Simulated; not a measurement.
Start from a 16-atom supercell of GeSe in the GeS type structure (space group Pnma, No. 62; a = 10.961 Å, b = 3.876 Å, c = 4.432 Å; layered, stacked along the Cartesian x axis) at its relaxed geometry.

Level of theory: PBE-D3(BJ) (PAW; 420 eV plane waves; no spin-orbit coupling).

For the base:

| Property | Result |
|---|---|
| Pressure | 0.0 GPa |

Now apply this change: a neutral Ge interstitial (started at fractional coordinates (0.25, 0.333, 0.417) of the supercell with vectors (10.961, 0, 0), (0, 3.876, −4.432) and (0, 3.876, 4.432) Å, 2.18 Å from the nearest host atom), atoms relaxed at fixed cell, starting from a slightly rattled geometry.

Question: Estimate the effect on the final site of the added atom, pressure and largest displacement of a host atom from its site in the perfect cell.

Answer: The final site of the added atom is 4 Se at 2.54–3.12 Å and 1 Ge at 2.54 Å; the pressure goes from zero to 3.2 GPa; the largest displacement of a host atom from its site in the perfect cell amounts to 1.03 Å.

In so small a cell the defect repeats every few ångströms: this is an ordered compound, not a dilute defect. The mesh was chosen for an insulator and is coarse for the gapless case. The defect cell was run spin-polarised from small starting moments, which died away: it ends non-magnetic. The program warned that a D3 coordination switch lies within reach, so dispersion energies are less smooth here.
